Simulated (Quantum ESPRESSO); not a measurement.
Quantum ESPRESSO 7.5, DFT, PBE, plane waves, SSSP 1.1.2 efficiency PBE: Ru(0001) slab of 6 layers, 1x1 (Ru6), unrelaxed, 6 atoms. Basis and mesh were picked for this test and aren't claimed converged.

```yaml
cell: 2.71, 2.71, 19.70 Å; 90, 90, 60°
task: scf
k mesh: 9×9×1
ecutwfc: 45 Ry
ecutrho: 360 Ry
occupations: smearing
smearing: mv
degauss: 0.02 Ry
conv_thr: 6e-09 Ry
tprnfor: true
tstress: false
k-point pools (-nk): 4
diagonalization: david (default)
k-points computed: 12
bands: 58
electrons: 96
G-vectors of the density: 97461
FFT grid: 36×36×225
symmetry_operations: 12
```

One run each.

All on 8 ranks. Base settings, kept where nothing else is said: mixing_mode = plain (default), mixing_beta = 0.7 (default), mixing_ndim = 8 (default). The settings tried:
- mixing_mode = local-TF, mixing_beta = 0.2
- mixing_mode = local-TF, mixing_beta = 0.4
- mixing_mode = TF
- mixing_ndim = 16
- mixing_mode = local-TF, mixing_beta = 0.1
- mixing_beta = 1
- mixing_ndim = 4
- mixing_ndim = 2
- mixing_mode = TF, mixing_beta = 1
- mixing_beta = 0.2
- mixing_mode = TF, mixing_beta = 0.1
- mixing_beta = 0.4
- mixing_mode = TF, mixing_beta = 0.2
- mixing_mode = TF, mixing_beta = 0.4
- the base settings
- mixing_beta = 0.1
- mixing_mode = local-TF

Question: Name the extremes by SCF iterations: fewest, most, and any that don't converge.

Answer: Fewest SCF iterations, with those close behind: mixing_mode = local-TF (13); mixing_mode = local-TF, mixing_beta = 0.4 (14); mixing_beta = 0.2 (15). Most among those that reach the base run's result: mixing_mode = TF, mixing_beta = 0.1 (36). No convergence: mixing_ndim = 2 (not converged after the 100 iterations allowed).

```csv
setting,SCF iterations,end
mixing_mode = local-TF,13,converged
"mixing_mode = local-TF, mixing_beta = 0.4",14,converged
mixing_beta = 0.2,15,converged
mixing_beta = 0.1,17,converged
mixing_beta = 0.4,17,converged
"mixing_mode = TF, mixing_beta = 1",17,converged
mixing_beta = 1,18,converged
mixing_mode = TF,19,converged
mixing_ndim = 4,19,converged
the base settings,20,converged
mixing_ndim = 16,20,converged
"mixing_mode = TF, mixing_beta = 0.4",21,converged
"mixing_mode = local-TF, mixing_beta = 0.2",22,converged
"mixing_mode = local-TF, mixing_beta = 0.1",26,converged
"mixing_mode = TF, mixing_beta = 0.2",30,converged
"mixing_mode = TF, mixing_beta = 0.1",36,converged
mixing_ndim = 2,100,not converged
```
